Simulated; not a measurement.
Band structure of CsCo₂As₂ (I4/mmm, 5 atoms in the cell).

```
CELL_PARAMETERS angstrom
     -1.90055     1.90055     7.53960
      1.90055    -1.90055     7.53960
      1.90055     1.90055    -7.53960
ATOMIC_POSITIONS crystal
  Cs 0.00000 0.00000 0.00000
  Co 0.75000 0.25000 0.50000
  Co 0.25000 0.75000 0.50000
  As 0.33601 0.33601 0.00000
  As 0.66399 0.66399 0.00000
```

Level of theory: PBEsol, PAW files made with PBE (plane waves).

Settings: kpoints.mp_grid.grid = 6 6 6; hamiltonian.xc = pbesol; hamiltonian.pseudopotentials = {kind: paw} (the program's default PAW files); scf.occupations.method = gaussian; scf.occupations.width = 0.136 eV; kpoints.band_path.npoints = 8.

The starting cell comes from a database of computed structures (which also holds hypothetical and non-ambient phases and stackings), without a prior relaxation at this level. Its lattice was rescaled by a random factor within 2.5 % of one. Spin polarisation is off; with an odd number of electrons in the cell that forces a metal, and a magnetic state may lie lower.

Levels in eV from the Fermi level, bands 34 to 41:
| point | 34 | 35 | 36 | 37 | 38 | 39 | 40 | 41 |
|---|---|---|---|---|---|---|---|---|
| Γ | -0.89 | -0.43 | -0.43 | -0.28 | 1.48 | 1.88 | 2.37 | 2.68 |
| X | -2.14 | -1.24 | -1.09 | -1.09 | -0.99 | 0.07 | 0.18 | 2.36 |
| Y | -2.04 | -1.28 | -1.09 | -1.03 | -0.96 | 0.10 | 0.18 | 2.42 |
| S | -1.68 | -1.37 | -1.35 | 0.71 | 0.97 | 1.54 | 1.94 | 2.45 |
| Z | -0.66 | -0.36 | -0.36 | -0.34 | -0.28 | 1.99 | 2.38 | 2.38 |
| S1 | -1.68 | -1.37 | -1.35 | 0.71 | 0.97 | 1.54 | 1.94 | 2.45 |
| N | -1.70 | -1.39 | -1.32 | 0.61 | 0.96 | 1.65 | 1.82 | 2.55 |
| P | -2.17 | -1.13 | -1.13 | -1.09 | -1.09 | 0.14 | 0.14 | 2.44 |
| Y1 | -2.04 | -1.28 | -1.09 | -1.03 | -0.96 | 0.10 | 0.18 | 2.42 |

Bands cross the Fermi level along this path, so the cell is metallic at this level.

Keys are those of the program.
